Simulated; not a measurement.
diamond-type Si, (110) cell, strained to ZnSe (held in plane at the lattice of ZnSe): strain +4.81 and +4.79 % in plane, -1.78 % along the normal after relaxing.

```yaml
crystal:
  lattice:
    - [4.05397, 0.00000, 0.00000]
    - [0.00000, 5.73216, 0.00000]
    - [0.00000, 0.00000, 3.79930]
  atoms:
    - { symbol: Si, position: [0.00000, 0.00298, 0.00000] }
    - { symbol: Si, position: [0.50000, 0.24702, 0.00000] }
    - { symbol: Si, position: [0.50000, 0.50298, 0.50000] }
    - { symbol: Si, position: [0.00000, 0.74702, 0.50000] }
```

Values marked by level come from PBE (plane waves to 420 eV, PAW); r2SCAN (plane waves to 500 eV, PAW); HSE06 (plane waves to 420 eV, PAW). Geometries and values that name no level are of the first. Scalar-relativistic, without spin–orbit coupling; PBE gaps are too small against experiment. Its k-point mesh 8×6×8, Fermi–Dirac width 0.01 eV. HSE06 ran on meshes of its own (5×4×5); its edges and gaps are taken over the mesh and over extra points off it, mostly where PBE has its edges.

All levels ran on one geometry.

```
level    mesh    gap (eV)  valence edge over the mean potential (eV)  conduction edge (eV)
------  -----  ----------  -----------------------------------------  --------------------
PBE     8×6×8        0.30                                       4.34                  4.64
r2SCAN  8×6×8        0.45                                       4.28                  4.73
HSE06   5×4×5  (withheld)                                 (withheld)            (withheld)
```

Question: Fill in the missing entries.

Answer: 
- HSE06, gap (eV): 0.85
- HSE06, valence edge over the mean potential (eV): 4.01
- HSE06, conduction edge (eV): 4.86
